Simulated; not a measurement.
wurtzite MgTe, (10-10) cell (MgTe held in this type, which need not be the stable form), on its own PBE lattice.

```yaml
crystal:
  lattice:
    - [4.60869, 0.00000, 0.00000]
    - [0.00000, 7.49961, 0.00000]
    - [0.00000, 0.00000, 7.98169]
  atoms:
    - { symbol: Mg, position: [0.00000, 0.99978, 0.00000] }
    - { symbol: Te, position: [0.00000, 0.37622, 0.00002] }
    - { symbol: Mg, position: [0.50000, 0.49978, 0.16667] }
    - { symbol: Te, position: [0.50000, 0.87622, 0.16665] }
    - { symbol: Mg, position: [0.50000, 0.99978, 0.50000] }
    - { symbol: Te, position: [0.50000, 0.37622, 0.50002] }
    - { symbol: Mg, position: [0.00000, 0.49978, 0.66667] }
    - { symbol: Te, position: [0.00000, 0.87622, 0.66665] }
```

Levels used, each named beside its values: PBE (plane waves to 420 eV, PAW); HSE06 (plane waves to 420 eV, PAW). Geometries and values that name no level are of the first. Scalar-relativistic, without spin–orbit coupling; with elements this heavy it can move edges by tenths of an eV. Its k-point mesh 7×4×4, Fermi–Dirac width 0.01 eV. HSE06 ran on meshes of its own (4×3×3); its edges and gaps are taken over the mesh and over extra points off it, mostly where PBE has its edges.

All levels ran on one geometry.

```json
[
 {"level": "PBE", "mesh": "7×4×4", "gap (eV)": "2.37", "valence edge over the mean potential (eV)": "-0.41", "conduction edge (eV)": "1.97"},
 {"level": "HSE06", "mesh": "4×3×3", "gap (eV)": "…", "valence edge over the mean potential (eV)": "…", "conduction edge (eV)": "…"}
]
```

### Question
Fill in the missing entries.

### Answer

- HSE06, gap (eV): 3.22
- HSE06, valence edge over the mean potential (eV): -0.94
- HSE06, conduction edge (eV): 2.28
